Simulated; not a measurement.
# Cu3N, response to strain

Start from Cu3N (space group Pm-3m, No. 221; a = 3.765 Å). Axes: x, y, z lie along the cube axes.

Strains are applied to the cell and any free atomic positions relax; under biaxial strain the out-of-plane vector relaxes too.

Level of theory: PBEsol (PAW; 420 eV plane waves; spin-orbit coupling left out).

Notes on the quantities. pressure: mean of the normal stresses, compression positive.

```json
[
 {"variant": "base", "smallest direct gap": "0.55 eV", "pressure": "0.0 GPa", "volume per atom": "13.34 Å³"},
 {"variant": "biaxial strain +0.60 %, plane normal [001], relaxed out of plane", "smallest direct gap": "–", "pressure": "-1.2 GPa", "volume per atom": "13.47 Å³"},
 {"variant": "biaxial strain +1.20 %, plane normal [001], relaxed out of plane", "smallest direct gap": "?", "pressure": "?", "volume per atom": "?"},
 {"variant": "biaxial strain +1.80 %, plane normal [001], relaxed out of plane", "smallest direct gap": "0.61 eV", "pressure": "-3.4 GPa", "volume per atom": "13.72 Å³"},
 {"variant": "biaxial strain +2.40 %, plane normal [001], relaxed out of plane", "smallest direct gap": "0.62 eV", "pressure": "-4.3 GPa", "volume per atom": "13.85 Å³"},
 {"variant": "biaxial strain +3.00 %, plane normal [001], relaxed out of plane", "smallest direct gap": "0.64 eV", "pressure": "-5.2 GPa", "volume per atom": "13.98 Å³"}
]
```

### Question
Complete the table.

### Answer

- biaxial strain +1.20 %, plane normal [001], relaxed out of plane, smallest direct gap: 0.59 eV
- biaxial strain +1.20 %, plane normal [001], relaxed out of plane, pressure: -2.3 GPa
- biaxial strain +1.20 %, plane normal [001], relaxed out of plane, volume per atom: 13.59 Å³

Gaps are read on the SCF mesh and a high-symmetry path. Stability against distortions was not tested. The final runs are not spin-polarised.
